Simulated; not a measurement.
Consider WSe$_{2}$ (space group P6_3/mmc, No. 194; a = 3.230 Å, c = 12.411 Å; layered, stacked along the Cartesian z axis). Axes: x lies along a and z along c of the hexagonal cell.

All numbers come from Kohn–Sham DFT with the PBEsol-D3(BJ) functional, run with PAW and 420 eV plane waves, no spin-orbit coupling.

For the base:

- Gap character: indirect, Γ → K–Γ (47 % along)
- Valence-band top at Γ: 0.00, -0.78, -1.48 eV
- Smallest direct gap: 1.65 eV
- Band gap: 0.67 eV

Modification: compressive biaxial strain of 2.40 % in the plane normal to [001], as in epitaxy on a mismatched substrate; the out-of-plane cell vector and the atoms relax.

Problem. How does this affect the gap character, valence-band top at Γ, smallest direct gap and band gap?

Solution. The gap character remains indirect, Γ → K–Γ (47 % along); the valence-band top at Γ (three highest levels, from the VBM) becomes 0.00, -0.86, -1.01 eV (base: 0.00, -0.78, -1.48 eV); the smallest direct gap decreases by 0.216 eV (1.65 eV → 1.44 eV); the band gap goes up by 0.04 eV (0.67 eV → 0.71 eV).

Spin-orbit coupling, missing from the scalar runs, can matter with W. Whether these cells are dynamically stable was not tested.
